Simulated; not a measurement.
Given:

```yaml
crystal:
  lattice:
    - [0.03584, 2.83334, 2.77324]
    - [2.83334, 0.03584, 2.77324]
    - [2.86918, 2.86918, 0.00000]
  atoms:
    - { symbol: Ge, position: [0.00195, 0.00195, 0.99805] }
    - { symbol: Ge, position: [0.24805, 0.24805, 0.25195] }
```

All values below come from PBE with spin-orbit coupling, rigid bands (plane waves, PAW). Condition of this run: biaxial stress in (110) of 2.8 GPa (compression positive) (the target of the relaxation). Cell: cell and atoms relaxed with PBEsol, then loaded as said.

### Question
Is this a good metal at this level?

### Answer
No. No gap shows, but r2SCAN opens one on the same cell, so the missing gap may be the functional's error (that test had no spin-orbit coupling). N(E_F) = 0.021 states/eV a cell at 300 K and the Drude plasma energy along the best axis is 0.41 eV, several times under that of a simple or noble metal.
